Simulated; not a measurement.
GaP under load (space group R3m), PBE with spin-orbit coupling, rigid bands run with an electronic-structure code. Condition of this run: biaxial stress in (111) of 4.2 GPa (compression positive) (the target of the relaxation). Band gap 1.36 eV, N_c = 6.03e19 cm⁻³ and N_v = 1.09e19 cm⁻³ at 300 K, direction-averaged conductivity masses of 0.360 mₑ (electrons) and 0.414 mₑ (holes). Take k_BT = 0.02585 eV.

**Question.** What thermal injection velocity √(2k_BT/πm) limits a ballistic channel?

**Answer.** 8.97e6 cm/s for electrons and 8.36e6 cm/s for holes, a ratio of √(m_h/m_e) = 1.07, for dilute carriers.

**Question.** A film of it is 2 nm thick. Estimate the confinement energies in an infinite well.

**Answer.** ħ²π²/(2m t²) = 0.376 eV·nm²/(m/mₑ × t²) gives 261 meV for electrons and 227 meV for holes, so the gap would widen to about 1.85 eV. Finite barriers and nonparabolic bands lower this, and with several valleys or bands the heaviest mass along the normal sets the lowest level, not this average.

**Question.** Find the intrinsic carrier density and the intrinsic Fermi level.

**Answer.** n_i = √(N_c N_v) exp(−E_g/2k_BT) = 2.56e19 × exp(−26.30) = 9.7e7 cm⁻³. The level lies (k_BT/2) ln(N_v/N_c) = -22 meV from mid-gap (positive towards the conduction band). Each 0.1 eV added to the gap lowers n_i by a factor of 6.9. PBE makes the gap of GaP much too small, so the real n_i is lower by orders of magnitude.

Rigid bands with the computed gap; masses take one relaxation time for all states. Geometry: cell and atoms relaxed with PBEsol.
